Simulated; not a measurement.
Start of a relaxation of a bare CoAl wire along [100], square section, 8 atoms a period:

```
CELL_PARAMETERS angstrom
     15.50000     0.00000     0.00000
      0.00000    15.50000     0.00000
      0.00000     0.00000     2.85000
ATOMIC_POSITIONS crystal
  Al 0.36210 0.36210 0.50000
  Al 0.36210 0.54597 0.50000
  Co 0.45403 0.45403 0.00000
  Co 0.45403 0.63790 0.00000
  Al 0.54597 0.36210 0.50000
  Al 0.54597 0.54597 0.50000
  Co 0.63790 0.45403 0.00000
  Co 0.63790 0.63790 0.00000
```

These are PBE (plane waves to 420 eV, PAW) values and carry that method's errors. Mesh 1×1×22. No spin polarisation, so a magnetic state wasn't tested. Isolated but for its images some 11 Å away. An idealised model, cut from the bulk lattice. Fermi–Dirac width 0.05 eV. Atoms and the period are free.

Problem. What does it relax into, and how much energy is released?

Solution. The free energy falls by 1.417 eV a period.

```
CELL_PARAMETERS angstrom
     15.50000     0.00000     0.00000
      0.00000    15.50000     0.00000
      0.00000     0.00000     2.57756
ATOMIC_POSITIONS crystal
  Al 0.34785 0.34785 0.50000
  Al 0.37050 0.56021 0.50000
  Co 0.43735 0.43735 0.00000
  Co 0.47504 0.64810 0.00000
  Al 0.56021 0.37050 0.50000
  Al 0.53496 0.53496 0.50000
  Co 0.64810 0.47504 0.00000
  Co 0.62599 0.62599 0.00000
```
